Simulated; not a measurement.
**Stacking variants in GeSb2Te4**

The parent structure is GeSb2Te4 (space group R-3m, No. 166; a = 4.248 Å, c = 40.192 Å (hexagonal axes)).

Each stacking is fully relaxed; a/√3 is a third of the long diagonal of a hexagonal layer's cell, and shifts in brackets are in units of the in-plane vectors.

Calculations: Kohn–Sham DFT with the PBE-D3(BJ) functional, run with PAW and 420 eV plane waves, no spin-orbit coupling.

Notes on the quantities. gap character: in this cell's own zone, which can be folded.

```json
[
 {"case": "base", "band gap": "0.10 eV", "gap character": "direct at T", "volume per atom": "29.91 Å³"},
 {"case": "one layer a cell, next layer shifted by a/√3 one way, start R-3m", "band gap": "0.24 eV", "gap character": "indirect, T → L", "volume per atom": "30.40 Å³"},
 {"case": "one layer a cell, next layer not shifted, start P-3m1", "band gap": "0.53 eV", "gap character": "indirect, k = (0, 0.222, 1/3) in the run's primitive reciprocal basis → Γ–M (14 % along)", "volume per atom": "32.06 Å³"},
 {"case": "two layers a cell, second turned by 180° and shifted by a/√3 one way, start P6_3mc", "band gap": "0.16 eV", "gap character": "indirect, Γ → Γ–M (14 % along)", "volume per atom": "30.13 Å³"},
 {"case": "two layers a cell, second turned by 180° and not shifted, start P6_3/mmc", "band gap": "0.48 eV", "gap character": "indirect, k = (0, 0.111, 0) in the run's primitive reciprocal basis → Γ–M (14 % along)", "volume per atom": "32.14 Å³"},
 {"case": "two layers a cell, second shifted by a/√3 one way, start P-3m1", "band gap": "0.20 eV", "gap character": "indirect, Γ → K–Γ (75 % along)", "volume per atom": "30.17 Å³"}
]
```

Spin-orbit coupling, missing from the scalar runs, can matter with Sb and Te. Stability against distortions was not tested. The D3 term's C6 switches between coordination references near this geometry, which can add small steps to energies. The zero or small gap of GeSb2Te4 can change with the level of theory. Labels are those of the standard path for the cell's own space group.
